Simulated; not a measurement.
# Effect of H interstitial (started 2.08 Å from the nearest host atom) on KF

Consider a 16-atom supercell of KF in the rock salt structure (space group Fm-3m, No. 225; a = 5.3189 Å) at its relaxed geometry.

Now apply this change: a neutral H interstitial (started 2.08 Å from the nearest host atom), atoms relaxed at fixed cell, starting from a slightly rattled geometry.

Level of theory: Kohn–Sham DFT with the r2SCAN functional, run with PAW and 500 eV plane waves, scalar-relativistic without spin-orbit coupling, earlier PAW set. Γ-centred 4×4×4 mesh, Fermi–Dirac width 0.01 eV.

The pressure goes from zero to 0.9 GPa and the largest displacement of a host atom from its site in the perfect cell comes out as 0.07 Å. The final site of the added atom is the tetrahedral hole at the centre of a cube of 4 K and 4 F, with the K at 2.37 Å and the F slightly closer.

Final structure:

```
CELL_PARAMETERS angstrom
      0.00000     5.31887     5.31887
      5.31887     0.00000     5.31887
      5.31887     5.31887     0.00000
ATOMIC_POSITIONS crystal
  K  0.99488 0.99291 0.99896
  K  0.99494 0.99290 0.51463
  K  0.99511 0.50799 0.99916
  K  0.99894 0.49681 0.50280
  K  0.50972 0.99323 0.99921
  K  0.49871 0.99713 0.50280
  K  0.49863 0.49662 0.00348
  K  0.49858 0.49662 0.50272
  F  0.25040 0.24852 0.25490
  F  0.25031 0.24854 0.74762
  F  0.25028 0.74162 0.25473
  F  0.24990 0.74624 0.75265
  F  0.74358 0.24838 0.25474
  F  0.74822 0.24781 0.75266
  F  0.74834 0.74654 0.25363
  F  0.74839 0.74651 0.75283
  H  0.12309 0.12146 0.12842
```

Cost of the whole job for the changed cell (relaxation, final SCF and bands): very roughly 21 core-minutes.

The magnetic state is the one reached from the starting moments; the real material's order can differ, and small cells can't hold many antiferromagnetic ones. In so small a cell the defect repeats every few ångströms: this is an ordered compound, not a dilute defect. The defect cell is spin-polarised and ends with 1.0 μB.
